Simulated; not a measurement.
# A computed series for NbN: response to strain

Consider NbN in the rock salt structure (space group Fm-3m, No. 225; a = 4.422 Å; relaxed with 0.1 eV smearing). Axes: x, y, z lie along the cube axes.

Strains are applied to the cell and any free atomic positions relax; under biaxial strain the out-of-plane vector relaxes too.

Method: PBE (PAW, without spin-orbit coupling), earlier PAW set.

Candidates:
(a) uniaxial strain ε_zz = +3.30 %
(b) biaxial strain −2.39 %, plane normal [001], relaxed out of plane
(c) uniaxial strain ε_zz = −0.47 %

Notes on the quantities. energy relative to the base: free energy F.

Order them by energy relative to the base, highest first.

(b) biaxial strain −2.39 %, plane normal [001], relaxed out of plane (+31 meV/atom), (a) uniaxial strain ε_zz = +3.30 % (+20 meV/atom), (c) uniaxial strain ε_zz = −0.47 % (+0.5 meV/atom)

Whether these cells are dynamically stable was not tested. The final runs are not spin-polarised.
